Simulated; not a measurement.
System: antifluorite Rb₂S. Method: PBE (PAW).

Settings: plane-wave cutoff 520 eV, 8×8×8 k mesh, Fermi–Dirac smearing 0.01 eV, scalar-relativistic PAW data made under PBE.

Results at a series of volumes:

```csv
V (Å³/atom),E − E_lowest (meV/atom),P (GPa)
37.658,7.81,1.106
38.459,3.33,0.695
39.260,0.79,0.326
40.061,0.00,-0.004
40.863,0.78,-0.301
41.664,2.96,-0.567
42.465,6.40,-0.805
```

Task: Estimate the bulk modulus from the pressures at 39.260 and 40.863 Å³/atom, and compare it with a fit to all energies.

Result: B = −V dP/dV. Between V = 39.260 and 40.863 Å³/atom, dP/dV = (-0.301 − (0.326))/(40.863 − 39.260) = -0.391 GPa per Å³/atom; at the midpoint 40.061 Å³/atom this gives B ≈ 15.7 GPa. The third-order Birch–Murnaghan fit gives V0 = 40.050 Å³/atom, B0 = 15.7 GPa, B′ = 4.4, which lies within 1 % of that estimate.

Note: the volume lies 7 % above that of the published cell.

The computed numbers hold no vibrational or temperature effects.
